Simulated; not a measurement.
Amorphous cells of 8 compositions: the gap between the highest filled and lowest empty level at the zone centre, by PBE and by a single point of r2SCAN on the same geometry (PBE, scalar-relativistic without spin-orbit coupling (plane waves to 420 eV, PAW); r2SCAN at 500 eV). The networks come from melt-quench runs on the CHGNet potential at compositions and starting densities chosen by hand, with anions pushed apart in the CHGNet dynamics, and DFT then relaxed them. The cells are small and were quenched far faster than real films, so single cells scatter. Defect or tail levels can set these gaps. The rows are the first to finish with both values and no moments.

| cell | PBE gap x (eV) | r2SCAN gap y (eV) |
|---|---|---|
| A (Ga20O30, 4.66 g/cm3) | 1.61 | 2.11 |
| B (Ga24O35, 4.85 g/cm3) | 2.38 | 2.43 |
| C (Al30O48H6, 2.94 g/cm3) | 3.14 | withheld |
| D (Hf20Al20O70, 6.60 g/cm3) | 3.73 | 4.27 |
| E (Si10Al16O44, 2.38 g/cm3) | 3.91 | 4.52 |
| F (Al36O54, 3.30 g/cm3) | 3.92 | 4.63 |
| G (Hf16O32, 8.36 g/cm3) | 3.92 | 4.36 |
| H (B30O45, 1.91 g/cm3) | 5.96 | 6.58 |

Question: Fit a straight line through the 7 full rows and predict the withheld value for C (Al30O48H6, 2.94 g/cm3).

Answer: Means: x = 3.633, y = 4.129. Slope = Σ(Δx Δy) / Σ(Δx²) = 12.25 / 11.33 = 1.08; the r.m.s. residual is 0.170. Prediction: 4.129 + 1.08 × (3.14 − 3.633) = 3.60. The run gave 3.75, 0.15 above the line.
